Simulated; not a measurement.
The parent structure is Ag$_{3}$SI in the anti-perovskite structure (space group Pm-3m, No. 221).

```
CELL_PARAMETERS angstrom
      4.86867     0.00000     0.00000
      0.00000     4.86867     0.00000
      0.00000     0.00000     4.86867
ATOMIC_POSITIONS crystal
  Ag 0.50000 0.50000 0.00000
  Ag 0.00000 0.50000 0.50000
  Ag 0.50000 0.00000 0.50000
  S  0.50000 0.50000 0.50000
  I  0.00000 0.00000 0.00000
```

Levels (PAW): PBEsol (420 eV, no spin-orbit coupling); HSE06 (420 eV, scalar-relativistic without spin-orbit coupling).

Its gap is 0.71 eV with PBEsol and 1.83 eV with HSE06.

Now apply this change: a negative pressure, −2 GPa.

With PBEsol the gap becomes 0.62 eV.

Q: If the HSE06 correction stayed the same, what would the HSE06 gap be, and what does the HSE06 run give?

A: A rigid correction of +1.12 eV gives 1.74 eV. The HSE06 run gives 1.74 eV, so the two effects roughly add.

Single points use the geometry relaxed with PBEsol. HSE06 gaps are upper bounds (no full band path). Spin-orbit coupling, missing from the scalar runs, can matter with I. Load acts through the strain it causes; cell and atoms are relaxed under it. No phonon test of stability was made.
